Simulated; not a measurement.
Start of a relaxation of (AlN)6/(GaN)6 wurtzite (0001) superlattice on GaN +2.0%:

```yaml
crystal:
  lattice:
    - [3.28251, 0.00000, 0.00000]
    - [-1.64125, 2.84273, 0.00000]
    - [0.00000, 0.00000, 30.06113]
  atoms:
    - { symbol: Al, position: [0.33333, 0.66667, 0.00000] }
    - { symbol: N, position: [0.33333, 0.66667, 0.06066] }
    - { symbol: Al, position: [0.66667, 0.33333, 0.08067] }
    - { symbol: N, position: [0.66667, 0.33333, 0.14133] }
    - { symbol: Al, position: [0.33333, 0.66667, 0.16134] }
    - { symbol: N, position: [0.33333, 0.66667, 0.22200] }
    - { symbol: Al, position: [0.66667, 0.33333, 0.24201] }
    - { symbol: N, position: [0.66667, 0.33333, 0.30268] }
    - { symbol: Al, position: [0.33333, 0.66667, 0.32268] }
    - { symbol: N, position: [0.33333, 0.66667, 0.38335] }
    - { symbol: Al, position: [0.66667, 0.33333, 0.40335] }
    - { symbol: N, position: [0.66667, 0.33333, 0.46402] }
    - { symbol: Ga, position: [0.33333, 0.66667, 0.48534] }
    - { symbol: N, position: [0.33333, 0.66667, 0.55001] }
    - { symbol: Ga, position: [0.66667, 0.33333, 0.57134] }
    - { symbol: N, position: [0.66667, 0.33333, 0.63601] }
    - { symbol: Ga, position: [0.33333, 0.66667, 0.65734] }
    - { symbol: N, position: [0.33333, 0.66667, 0.72200] }
    - { symbol: Ga, position: [0.66667, 0.33333, 0.74333] }
    - { symbol: N, position: [0.66667, 0.33333, 0.80800] }
    - { symbol: Ga, position: [0.33333, 0.66667, 0.82933] }
    - { symbol: N, position: [0.33333, 0.66667, 0.89400] }
    - { symbol: Ga, position: [0.66667, 0.33333, 0.91532] }
    - { symbol: N, position: [0.66667, 0.33333, 0.97999] }
```

All values below come from PBE (plane waves to 420 eV, PAW). Spin–orbit coupling is left out. Its k-point mesh 9×9×1, Fermi–Dirac width 0.01 eV.

Held fixed: cell quantities a, b, angles; free forces relaxed under 0.02 eV/Å.

Question: What does it relax into, and how much energy is released?

Answer: The energy falls by 0.365 eV, and the end has space group P3m1, which the start had and the run cannot lower.

```yaml
crystal:
  lattice:
    - [3.28251, 0.00000, 0.00000]
    - [-1.64125, 2.84273, 0.00000]
    - [0.00000, 0.00000, 30.25869]
  atoms:
    - { symbol: Al, position: [0.33333, 0.66667, 0.99794] }
    - { symbol: N, position: [0.33333, 0.66667, 0.06112] }
    - { symbol: Al, position: [0.66667, 0.33333, 0.07883] }
    - { symbol: N, position: [0.66667, 0.33333, 0.14196] }
    - { symbol: Al, position: [0.33333, 0.66667, 0.15966] }
    - { symbol: N, position: [0.33333, 0.66667, 0.22279] }
    - { symbol: Al, position: [0.66667, 0.33333, 0.24049] }
    - { symbol: N, position: [0.66667, 0.33333, 0.30361] }
    - { symbol: Al, position: [0.33333, 0.66667, 0.32132] }
    - { symbol: N, position: [0.33333, 0.66667, 0.38445] }
    - { symbol: Al, position: [0.66667, 0.33333, 0.40213] }
    - { symbol: N, position: [0.66667, 0.33333, 0.46550] }
    - { symbol: Ga, position: [0.33333, 0.66667, 0.48569] }
    - { symbol: N, position: [0.33333, 0.66667, 0.55155] }
    - { symbol: Ga, position: [0.66667, 0.33333, 0.57141] }
    - { symbol: N, position: [0.66667, 0.33333, 0.63731] }
    - { symbol: Ga, position: [0.33333, 0.66667, 0.65717] }
    - { symbol: N, position: [0.33333, 0.66667, 0.72308] }
    - { symbol: Ga, position: [0.66667, 0.33333, 0.74294] }
    - { symbol: N, position: [0.66667, 0.33333, 0.80884] }
    - { symbol: Ga, position: [0.33333, 0.66667, 0.82869] }
    - { symbol: N, position: [0.33333, 0.66667, 0.89460] }
    - { symbol: Ga, position: [0.66667, 0.33333, 0.91454] }
    - { symbol: N, position: [0.66667, 0.33333, 0.98049] }
```
